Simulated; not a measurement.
```
CELL_PARAMETERS angstrom
      1.57922    -4.74071    -4.73988
      4.73875     1.58174     4.73875
     -4.73988    -4.74071     1.57922
ATOMIC_POSITIONS crystal
  Mo 0.87368 0.24969 0.87368
  Mo 0.93750 0.12500 0.43750
  Mo 0.43750 0.12500 0.93750
  Ti 0.50215 0.99840 0.50215
  Mo 0.74955 0.50181 0.74955
  Mo 0.81265 0.37299 0.31308
  Mo 0.31308 0.37299 0.81265
  Ti 0.37285 0.25160 0.37285
  Mo 0.62685 0.75040 0.62685
  Mo 0.68649 0.62500 0.18851
  Mo 0.00132 0.00031 0.00132
  Mo 0.18851 0.62500 0.68649
  Mo 0.24815 0.49960 0.24815
  Mo 0.56192 0.87701 0.06235
  Mo 0.06235 0.87701 0.56192
  Mo 0.12545 0.74819 0.12545
```

Level of theory: PBE (plane waves to 420 eV, PAW). Scalar-relativistic, without spin–orbit coupling; the runs are not spin-polarised. Its k-point mesh 5×6×5, Fermi–Dirac width 0.05 eV.

Question: From the relaxed cell above, work out the composition and order of this alloy cell, and its volume and bond lengths.

Answer: A 16-atom cell of (Mo,Ti) started in the body-centred cubic structure, site fractions Mo 0.875, Ti 0.125, short-range order 0.00 among the nearest mixed sites of the first mixed sublattice (0 is random, a negative value favours unlike neighbours), space group C2/m at the end, a special quasirandom arrangement that stands for the random alloy, relaxed with its symmetry held.
- volume per atom: 15.77 Å³
- Mo–Mo bonds (within 1.22 times the sum of covalent radii): 2.916 Å on average, from 2.707 to 3.194 (85)
- Mo–Ti bonds (within 1.22 times the sum of covalent radii): 2.928 Å on average, from 2.721 to 3.176 (26)
- Ti–Ti bonds (within 1.22 times the sum of covalent radii): 2.796 Å on average, from 2.796 to 2.796 (1)
